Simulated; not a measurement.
## AlP under a change: P on a Al site (antisite), symmetric start

Take an 8-atom supercell of AlP in the zinc blende structure (space group F-43m, No. 216; a = 5.479 Å) at its relaxed geometry as the base.

Modification: a neutral P on a Al site (antisite), symmetric start, atoms relaxed at fixed cell.

All numbers come from r2SCAN/PAW, no SOC. Γ-centred 5×5×5 mesh, Fermi–Dirac width 0.01 eV.

The pressure goes from zero to -0.7 GPa and the energy gained by relaxation is 0.00 eV. The largest displacement of a host atom from its site in the perfect cell comes out as 0.01 Å and the mean distance from the defect site to its nearest host atoms grows by 0.01 Å to 2.38 Å.

Final structure:

```
Al3P5
1.0
   -5.47862     0.00000     0.00000
    0.00000     0.00000     5.47862
    0.00000     5.47862     0.00000
P Al
5 3
Direct
  0.74886   0.25114   0.25114
  0.25114   0.25114   0.74886
  0.25114   0.74886   0.25114
  0.74886   0.74886   0.74886
  0.00000   0.00000   0.00000
  0.50000   0.00000   0.50000
  0.50000   0.50000   0.00000
  0.00000   0.50000   0.50000
```

Cost of the whole job for the changed cell (relaxation, final SCF and bands): about 110 core-seconds (a rough figure).

The magnetic state is the one reached from the starting moments; the real material's order can differ, and small cells can't hold many antiferromagnetic ones. In so small a cell the defect repeats every few ångströms: this is an ordered compound, not a dilute defect. The mesh was chosen for an insulator and is coarse for the gapless case. The defect started on the symmetric site and kept its symmetry, so it may sit on a saddle. Starting moments died away, wholly or in part, for P on a Al site (antisite); another magnetic solution may exist. The defect cell is spin-polarised and ends with 0.0 μB.
